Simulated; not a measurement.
Related cells compared by their work function (top / bottom face where they differ).

Cell A: a stack of composition LiAl7F built on Al (fcc, Fm-3m) (100), with 7 atoms on that crystal's sites, 9 atoms, square cell of 2.82 Å (7.9 Å²), symmetry P4mm, 14.9 Å thick under 15 Å of vacuum, in-plane vectors held at the crystal's, which may strain the added film; planes from bottom to top: Al × 7 | LiF; spin state with PBE: run without spin, k-point mesh 16×16×1.
```
Al7LiF
1.0
    2.81600     0.00000     0.00000
    0.00000     2.81600     0.00000
    0.00000     0.00000    30.20891
Al F Li
7 1 1
Direct
  0.00000   0.00000   0.25852
  0.50000   0.50000   0.32596
  0.00000   0.00000   0.39181
  0.50000   0.50000   0.45792
  0.00000   0.00000   0.52401
  0.50000   0.50000   0.58991
  0.00000   0.00000   0.65728
  0.00000   0.00000   0.75255
  0.50000   0.50000   0.75036
```

Cell B: a stack of composition Li2Al7F2 built on Al (fcc, Fm-3m) (100), with 7 atoms on that crystal's sites, 11 atoms, square cell of 2.82 Å (7.9 Å²), symmetry P4mm, 17.0 Å thick under 15 Å of vacuum, in-plane vectors held at the crystal's, which may strain the added film; planes from bottom to top: Al × 7 | LiF × 2; spin state with PBE: run without spin, k-point mesh 16×16×1.
```
CELL_PARAMETERS angstrom
      2.81600     0.00000     0.00000
      0.00000     2.81600     0.00000
      0.00000     0.00000    32.17555
ATOMIC_POSITIONS crystal
  Al 0.00000 0.00000 0.23898
  Al 0.50000 0.50000 0.30229
  Al 0.00000 0.00000 0.36412
  Al 0.50000 0.50000 0.42619
  Al 0.00000 0.00000 0.48822
  Al 0.50000 0.50000 0.55008
  Al 0.00000 0.00000 0.61333
  F  0.00000 0.00000 0.70321
  Li 0.50000 0.50000 0.70429
  F  0.50000 0.50000 0.76746
  Li 0.00000 0.00000 0.76509
```

Plane-wave PAW calculations with the program, its PAW set soft_1, cutoff 420 eV, 500 eV for r2SCAN. The structures are at rest with PBE+D3(BJ), within the held lattices; other levels are single points on them. Neutral cells; Fermi-Dirac smearing of at most 0.10 eV in the solids, energies taken to zero width. The lattices are those relaxed with PBE+D3(BJ) or held as stated, so at other levels the solids can be strained, which adds to the spread. The structures are the rest points that the relaxations reached, not proven lowest. No correction for cell size. A dispersion term ran beside these levels; it doesn't touch the electrons. Vacuum level less Fermi level; the slabs are metallic.

Q: What does r2SCAN give for the work function (top / bottom face where they differ) of each cell (eV)?

A: 
| system | r2SCAN |
|---|---|
| A | 3.53 / 4.30 |
| B | 3.41 / 4.30 |

With r2SCAN the top face's value of A exceeds that of B by 0.12 eV.

Q: Does the picture change with the functional?

A: 
```tsv
system	PBE
A	3.50 / 4.22
B	3.39 / 4.22
```

With PBE the top face's value of A exceeds that of B by 0.11 eV.
